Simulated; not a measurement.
AlN, thickness series

Start from AlN in the zinc blende structure (space group F-43m, No. 216).

```yaml
crystal:
  lattice:
    - [0.00000, 2.20127, 2.20127]
    - [2.20127, 0.00000, 2.20127]
    - [2.20127, 2.20127, 0.00000]
  atoms:
    - { symbol: N, position: [0.75000, 0.75000, 0.75000] }
    - { symbol: Al, position: [0.00000, 0.00000, 0.00000] }
```

Cartesian axes are those of the cell as printed.

Free-standing slabs (2 atom(s) a layer) normal to [110] with 15 Å of vacuum; in-plane cell held at bulk.

All numbers come from plane-wave PAW DFT at the PBE level (unnamed code 420 eV), scalar-relativistic without spin-orbit coupling, earlier PAW set.

Candidates:
(a) 1 layer
(b) 4 layers
(c) 3 layers
(d) 6 layers

Before the change:

- Band gap: 3.31 eV

Task: Order them by band gap, highest first.

Result: (d) 6 layers (2.57 eV), (b) 4 layers (2.45 eV), (c) 3 layers (1.59 eV), (a) 1 layer (1.21 eV)

Stability against distortions was not tested. This is not the structure that AlN has at room temperature and ambient pressure.
